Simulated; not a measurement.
A geometry from early in the relaxation of the (100) surface of zinc-blende CuI in its 1x1 cell (cut with top plane I, bottom plane I), relaxed from an ideal cut (the real face may reconstruct), outermost plane spacing 1.52 Å in the ideal cut (one of several cuts of this face), with 1 I a cell over the bulk's ratio.

```
CELL_PARAMETERS angstrom
      4.29921     0.00000     0.00000
      0.00000     4.29921     0.00000
      0.00000     0.00000    28.50000
ATOMIC_POSITIONS crystal
  I  0.00000 0.50000 0.29004
  Cu 0.50000 0.50000 0.33883
  I  0.50000 0.00000 0.39400
  Cu 0.00000 0.00000 0.44637
  I  0.00000 0.50000 0.50000
  Cu 0.50000 0.50000 0.55363
  I  0.50000 0.00000 0.60600
  Cu 0.00000 0.00000 0.66117
  I  0.00000 0.50000 0.70996
```

Slab: 9 atoms, Cu4I5, 12.2 Å thick at the start; k 6x6x1, smearing 0.025 eV, dipole-corrected; one frame; held to the start's symmetry, so lower structures may exist; spin-polarised from one start with parallel moments (other orders not tried), no spin-orbit, no U.

Problem. Which of the free atoms feel forces over three tenths of the largest in PBE, and what are they?

Solution. 

```json
[
 {"atom": "I3", "Fx (eV/Å)": "0.00", "Fy": "0.00", "Fz": "0.16"},
 {"atom": "I7", "Fx (eV/Å)": "0.00", "Fy": "0.00", "Fz": "-0.16"},
 {"atom": "Cu2", "Fx (eV/Å)": "0.00", "Fy": "0.00", "Fz": "-0.13"},
 {"atom": "Cu8", "Fx (eV/Å)": "0.00", "Fy": "0.00", "Fz": "0.13"}
]
```
